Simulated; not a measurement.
Where the default PAW files enter, the runs use the earlier of the program's two default sets.

By LDA and PBEsol, the system below comes out a metal.

Given:

```xyz
2
Lattice="2.9166 0.0000 0.0000 -1.4583 2.5258 0.0000 0.0000 0.0000 2.8394" Properties=species:S:1:pos:R:3 pbc="T T T"
W      0.0000     0.0000     0.0000
C      1.4583     0.8419     1.4197
```

Space group of this cell: P-6m2. The cell is taken as given; by PBEsol its mean pressure is -6.4 GPa.

The current runs along the normal of the first two printed vectors, the (001) plane. All runs by the program, plane waves and PAW, without spin-orbit coupling; the base is PBEsol.

```
run                                                      mean pressure (GPa)  G/A, both spins (10¹⁵ S/m²)
-------------------------------------------------------  -------------------  ---------------------------
base                                                                    -6.4                         0.25
all lengths scaled by 0.98                                              20.1                            ?
lda in place of pbesol                                                 -12.6                         0.25
lengths across the current scaled by 0.98, ions clamped                  9.7                            ?
lengths across the current scaled by 1.02, ions clamped                -19.4                         0.23
lengths along the current scaled by 0.97, ions clamped                   7.8                         0.23
```

### Question
What belongs in the gaps?

### Answer

- all lengths scaled by 0.98, G/A, both spins (10¹⁵ S/m²): 0.26
- lengths across the current scaled by 0.98, ions clamped, G/A, both spins (10¹⁵ S/m²): 0.28
